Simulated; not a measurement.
Starting geometry of a relaxation of a model of amorphous Al54O85 on silicon (001), as a machine-learned potential (CHGNet) left it. It is a model cell: composition and starting density were chosen by hand.

```xyz
211
Lattice="11.6036 0.0000 0.0000 0.0000 11.6036 0.0000 0.0000 0.0000 23.1768" Properties=species:S:1:pos:R:3 pbc="T T T"
Si     0.0199     1.1677     0.7515
Si    11.5849     5.8197     0.1652
Si     0.2366    10.3811     0.5317
Si     3.8489     2.4582     0.3085
Si     3.7436     4.9826     0.3827
Si     4.0347     9.6704     0.4058
Si     7.8076     2.5045     0.3400
Si     7.4980     5.7518     0.4031
Si     7.6910    10.0384     0.4869
Si     2.0677     1.9034     1.7710
Si     1.8678     5.7218     1.5904
Si     2.0786     9.6820     1.7421
Si     5.8195     2.0681     1.5719
Si     5.5910     5.7538     1.7125
Si     5.8393     9.7505     1.8698
Si     9.6626     2.0001     1.7181
Si     9.6080     5.8507     1.5502
Si     9.7826     9.6857     1.6319
Si     2.0288    11.5950     3.1245
Si     1.9118     3.8708     3.0714
Si     1.9300     7.6799     2.9561
Si     5.8338     0.1563     3.0427
Si     5.8039     3.8755     3.0812
Si     5.7852     7.7111     3.0272
Si     9.6478     0.0216     3.0586
Si     9.6883     3.9416     3.0052
Si     9.6735     7.7447     2.9588
Si     0.0139     0.0316     4.4041
Si    11.5879     3.8903     4.3972
Si    11.6010     7.7459     4.3196
Si     3.9419     0.0619     4.4404
Si     3.8651     3.8726     4.4209
Si     3.8507     7.7132     4.3383
Si     7.7365     0.0446     4.4218
Si     7.7628     3.8925     4.4018
Si     7.7439     7.7364     4.3506
Si     0.0188     1.9671     5.7701
Si    11.5919     5.8431     5.7111
Si     0.0053     9.6714     5.6926
Si     3.8905     1.9722     5.8135
Si     3.8935     5.8153     5.7202
Si     3.8703     9.6608     5.6671
Si     7.7442     1.9685     5.7883
Si     7.7765     5.8283     5.7390
Si     7.7057     9.6587     5.7120
Si     1.9544     2.0159     7.1452
Si     1.9325     5.8401     7.0277
Si     1.9660     9.6641     7.0193
Si     5.8088     1.8999     7.1789
Si     5.8484     5.8238     7.0787
Si     5.7358     9.6018     7.0679
Si     9.6885     1.9710     7.1224
Si     9.7040     5.8344     7.1221
Si     9.6627     9.6606     7.0393
Si     1.9488     0.0032     8.3442
Si     2.0424     4.0063     8.4816
Si     2.0739     7.7279     8.3588
Si     5.7516    11.4906     8.4671
Si     5.7524     3.8883     8.4328
Si     5.7111     7.6784     8.4989
Si     9.5495     0.0147     8.4179
Si     9.8028     3.8967     8.4784
Si     9.6934     7.7542     8.4677
Si    11.5791    11.4419     9.5384
Si     0.1453     4.0550     9.8961
Si     0.1570     8.2526     9.5389
Si     3.8123    11.3364     9.7842
Si     3.9423     4.3477     9.8551
Si     3.7981     6.7856     9.7493
Si     7.6633    10.8169     9.6200
Si     7.7564     3.9791     9.5741
Si     7.6922     8.3581     9.5315
Al     2.4253     2.8728    19.9612
Al     1.6212     6.5359    14.7854
Al     4.0056     2.8545    11.9540
Al    10.9723    11.3757    12.5903
Al     1.0245     0.9428    15.2218
Al    10.3495     7.3430    19.4658
Al     6.1738     0.1560    16.6340
Al     3.3688     1.8672    17.1032
Al     2.4577     8.8387    11.4812
Al     8.1341     6.2988    12.1544
Al     6.7064     5.8739    16.8818
Al     1.9925     8.4053    17.0347
Al     1.9454     1.4312    10.9017
Al     3.2241    10.7634    16.0086
Al     0.1808     1.7056    18.2957
Al     0.8465     0.2794    21.2597
Al     6.2869     1.6558    14.0375
Al     6.1086     7.9599    21.6610
Al     9.6561     3.2542    18.6624
Al     9.2072     3.3625    13.5285
Al     3.0539     2.8583    14.3235
Al     4.0270     0.7276    21.4751
Al     7.7147    11.0307    12.0116
Al     4.3260     4.9145    16.7922
Al     2.8520     5.8462    12.5483
Al     0.0753     4.4690    20.4144
Al     8.5595     0.4098    18.7370
Al    11.2638    10.1053    18.7183
Al     0.9668     9.4808    14.3200
Al     0.5338     2.4908    12.7936
Al     1.0921     2.9716    22.8016
Al     6.7341    10.5231    20.6636
Al     0.1747     5.9371    17.5831
Al     7.7598     3.6797    21.0380
Al     9.2516     4.5274    16.2335
Al     7.3260     7.9023    19.0408
Al     5.4667     5.3751    19.6272
Al    11.3636     6.5693    11.9999
Al     9.0628     0.5290    21.7756
Al     8.3526     9.9990    16.7907
Al     3.5769     6.8784    21.9914
Al     2.2407    11.0236    18.8936
Al     9.4300     1.7504    11.0176
Al     7.1760     3.7961    12.0367
Al     6.7981     2.6842    17.3053
Al     5.0725     7.1127    14.3433
Al     9.5051     8.7872    13.6367
Al     6.5209     8.3924    12.4305
Al     5.9964    10.3765    14.3614
Al     5.6572     1.9153    19.6094
Al     2.5045     6.1380    19.3862
Al     0.8011     8.3592    21.3877
Al     0.1722     3.6909    15.7706
Al     9.1535     7.5323    16.5298
O      7.0507     9.5091    22.1551
O      4.9647     6.5419    20.8279
O      7.2521    11.0906    17.9042
O      6.5085     6.7630    13.2483
O      9.3031     0.2835    12.2280
O      2.3069     1.9247    12.6399
O      8.3463    11.2664    20.3497
O      3.4375     9.0771    16.4275
O      5.9777     4.2583    17.0925
O      1.2983     9.6466    18.0917
O     10.7020     4.4611    17.2747
O      0.2242     1.9636    16.4776
O      8.1087     2.0938    21.8640
O      9.0930     4.1563    20.0473
O     11.2528     5.2456    10.9051
O      0.0547     0.9221    13.7579
O      8.1512    11.5371    23.1385
O      9.8012     7.2051    12.7829
O      1.4439    10.7981    15.4174
O      1.7383     6.8638    17.9190
O      3.3387     7.2114    11.4013
O      0.3846     0.3055    11.1905
O      3.1784     0.0434    17.5688
O      8.3913     4.8376    13.1074
O      8.3167     6.0093    16.1236
O      4.4483     8.4362    22.4333
O      9.9221     1.4869    18.3538
O     10.9796     9.8247    13.5012
O      7.8204     8.3681    17.3854
O      4.8603    11.2345    15.4798
O      3.4960     3.5405    16.1213
O      7.3516     1.8711    18.8973
O      9.7357    10.4610    17.9011
O      6.4366     0.0654    13.2070
O      5.1507     1.7264    17.7587
O      7.5618     5.1489    10.8080
O      0.6225     7.8629    11.1368
O      0.5107     0.0914    19.1590
O      0.0119     7.1378    22.3324
O      1.1574     3.2164    14.3726
O     11.2727     8.7799    19.9416
O      9.3644     8.8384    15.4235
O      2.1194     9.2759    13.1063
O      6.5739     6.3506    18.5719
O      7.2550    10.5826    15.5543
O      4.7083     2.2742    13.6208
O      1.0368     8.0751    15.4754
O      7.6253     2.5588    13.3809
O      6.2328     8.9337    19.9473
O      5.2627     6.3511    15.9710
O      7.6415     7.7051    11.1258
O      5.5891     0.2867    20.5185
O      8.7384     7.5461    19.9021
O      1.0671     6.1277    13.1625
O      2.7654     1.3337    15.4187
O      6.7275     1.6663    15.7998
O      4.0224     2.2349    20.3004
O      0.8861     5.3926    15.9403
O     10.1317     3.7679    14.9487
O      7.9613     9.4677    13.0218
O     10.3362     2.7292    12.3824
O      2.0616     2.2169    18.3428
O     10.7373     0.6776    21.4474
O      2.6466    11.3754    20.5729
O      7.2031     6.7884    22.3582
O      3.3618     4.2437    13.0444
O      0.7806     2.8609    10.9568
O      3.3440     6.6316    14.1910
O      8.4008     3.4884    17.2941
O      3.5076    10.0138    10.7381
O      2.2817     7.3665    20.6990
O     11.3920     3.1274    19.3169
O      3.7100     1.1433    10.7314
O      5.3483     8.8357    13.8725
O      7.8582     2.6473    10.7474
O     11.4335     9.8430     9.9981
O      0.0938     4.4501    22.2085
O      3.9882     5.4100    18.5168
O     10.5155     7.2656    17.5832
O      1.9274     4.5791    20.0543
O      1.4122     2.1190    21.2173
O     11.4243     5.9368    19.4554
O      7.5941     4.1518    22.8387
O      0.6909    10.0753    22.0296
O      6.1708     3.8153    20.1512
```

Method: PBE, scalar-relativistic without spin-orbit coupling (plane waves to 420 eV, PAW). Sampling: the zone centre alone; Fermi-Dirac width 0.05 eV; no spin polarisation. The cell may change along c alone.

Neighbours within Si-Si 2.60 Å, Si-Al 2.55 Å, Si-O 2.12 Å, Al-Al 2.66 Å, Al-O 2.32 Å, O-O 1.58 Å count as bonded. Two cations that share two anions don't count as bonded, nor two that share one unless they lie closer than Si-Si 2.38 Å, Si-Al 2.48 Å, Al-Al 2.59 Å.

Q: What does the relaxation do?

A: The energy falls by 20 meV/atom in 23 steps, and the largest force component goes from 2.14 to 0.010 eV/Å. The run converged. The volume changes by +0.7 %, to 3141.9 Å³ (the energy change holds a step of up to some meV/atom where a fresh plane-wave basis is taken at the new cell). Stress components of up to 1.3 GPa stay. Mean coordination at one set of cut-offs (metal atoms count anions alone where O, N, F or Cl are present; crystal and film together): Si 3.96 to 3.94, Al 4.20 to 4.11, O 2.93 to 2.87. A later run seeded with moments lost them.

Q: Which 6 atoms move most, and how (Å, apart from the cell's own change and a common shift)?

A: 
```
atom     dx     dy     dz
----  -----  -----  -----
Al75   0.63   0.67   0.18
O161  -0.26   0.52   0.22
O196  -0.34  -0.22  -0.36
Al88  -0.09   0.23   0.28
Si6    0.06   0.26  -0.23
Al85   0.07  -0.08   0.33
```
